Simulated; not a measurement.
Starting structure for a constructed model of the (110) surface of bcc W, a pseudomorphic layer of Zn in the host's stacking (bottom of the slab: a bare face, its two planes held).

```yaml
crystal:
  lattice:
    - [2.75768, 0.00000, 0.00000]
    - [-0.91923, 2.59996, 0.00000]
    - [0.00000, 0.00000, 30.00000]
  atoms:
    - { symbol: W, position: [0.50000, 0.50000, 0.27078] }
    - { symbol: W, position: [0.00000, 0.00000, 0.34583] }
    - { symbol: W, position: [0.50000, 0.50000, 0.42088] }
    - { symbol: W, position: [0.00000, 0.00000, 0.49594] }
    - { symbol: W, position: [0.50000, 0.50000, 0.57099] }
    - { symbol: W, position: [0.00000, 0.00000, 0.64605] }
    - { symbol: Zn, position: [0.50000, 0.50000, 0.72922] }
```

Calculation: PBE (plane waves to 420 eV, PAW).

Set-up: 7 atoms, 13.8 Å thick at the start with caps and adatoms (thin: gaps and levels are the slab's own); mesh 14x14x1; 0.1 eV smearing; dipole correction on; 2 atoms held, the rest relaxed; start symmetry kept, larger cells not searched; no spin, no spin-orbit, no U. Held atoms (counted from 1): 1, 2.

Task: Which atoms move most when this structure relaxes, how far, and what energy is gained?

Result: the energy falls by 0.15 eV. It is one candidate, not shown to be the stable structure of the face. Moves over a fifth of the largest (Å, atoms counted from 1):

| atom | Δx | Δy | Δz |
|---|---|---|---|
| Zn7 | 0.00 | 0.00 | -0.34 |

Path of the relaxation:

| step | E − E_final (eV) | largest force component (eV/Å) |
|---|---|---|
| 1 | 0.147 | 0.764 |
| 2 | 0.021 | 0.338 |
| 3 | 0.003 | 0.174 |
| 4 | 0.000 | 0.009 |
| 5 | 0.000 | 0.009 |
